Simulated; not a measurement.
# A computed series for Sc: response to strain

Take Sc in the hcp (Mg type) structure (space group P6_3/mmc, No. 194; a = 3.318 Å, c = 5.186 Å; relaxed with 0.1 eV smearing) as the base. Axes: x lies along a and z along c of the hexagonal cell.

Strains are applied to the cell and any free atomic positions relax.

Calculations: PBE, PAW, 420 eV (without spin-orbit coupling), earlier PAW set.

Candidates:
(a) uniaxial strain ε_zz = +2.20 %
(b) tensor shear ε_yz = +3.97 %
(c) strain tensor (xx, yy, zz, yz, xz, xy) = (+0.19, +0.46, +0.98, +0.05, −0.35, −1.10) %

Notes on the quantities. energy relative to the base: free energy F.

Task: Order them by energy relative to the base, highest first.

Result: (b) tensor shear ε_yz = +3.97 % (+15 meV/atom), (a) uniaxial strain ε_zz = +2.20 % (+3.5 meV/atom), (c) strain tensor (xx, yy, zz, yz, xz, xy) = (+0.19, +0.46, +0.98, +0.05, −0.35, −1.10) % (+2.4 meV/atom)

Whether these cells are dynamically stable was not tested. All final runs are without spin polarisation.
